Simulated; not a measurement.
# Pulling apart bcc V on a (100) plane

A periodic column of 9 atoms of bcc V on a (100) plane, 13.5 Å high with a cross-section of 8.98 Å², is opened rigidly by δ between two planes (V and V) that lie 1.50 Å apart in the crystal; no atom relaxes. E is the energy per area over the closed crystal. It reaches 4.99 J/m² at δ = 3.5 Å and 5.228 J/m² at 7 Å, which is taken as W, the work of separation into unrelaxed faces. Rose's binding relation, made for metals, has E = W·[1 - (1 + t)·exp(-t)] with t = δ/λ, so each row gives a t, and t should be a line through zero in δ. At large t a small error in W moves t much: 1 % in W is about 0.05 at t = 3. Calculation: PBE (plane waves to 420 eV, PAW). All rows share a 14×14×3 k mesh and Fermi-Dirac smearing of 0.1 eV (energies taken to zero smearing), without spin polarisation or spin-orbit coupling.

```
δ (Å)     t  E (J/m²)
-----  ----  --------
0.30   0.44     0.379
0.45   0.67     0.756
0.60   0.90     1.187
0.80   1.21     1.783
1.00   1.52     2.338
1.70      ?         ?
```

Fit t of the 5 rows that show it with a straight line. With u = δ - 0.63, the rows have u = -0.33000, -0.18000, -0.03000, 0.17000, 0.37000. Means: u 0, t 0.948. About the means, the sum of products is 0.47530 and the sum of squares of u is 0.30800; the slope is their ratio. Least squares gives t = 0.948 + 1.543·u. Residuals (row less fit): 0.001, 0.000, -0.002, 0.000, 0.001; standard error 0.001 (degrees of freedom: 3). The slope gives λ = 0.65 Å, and the line's value at δ = 0 is -0.02, where the relation has zero. The relation's largest opening stress is W/(e·λ) = 5.228/(2.718 × 0.65) × 10 = 30 GPa; the steepest step between computed openings has 30 GPa.

Estimate the missing t (δ = 1.70); what did the run itself give?

u = 1.07000, so t = 0.948 + 1.543 × 1.07000 = 2.599. The calculation gives 2.42, 0.179 below the prediction (9.0 % of the range of t in the table). The row lies outside the fitted rows, so this is an extrapolation.

 Openings of 0.15, 1.3, 2.2 and 2.8 Å were run too and aren't shown. Only series are tabulated where E rises all the way to W of 0.6 J/m² or more and the shown t lie near a line through zero, so the table doesn't show how often the relation holds.

In energy, the predicted t means E = 5.228 × [1 - (1 + 2.60)·exp(-2.60)] = 3.83 J/m², against 3.63 J/m² from the run.

Each row is one calculation, so residuals can be the form's limits or numerical noise.
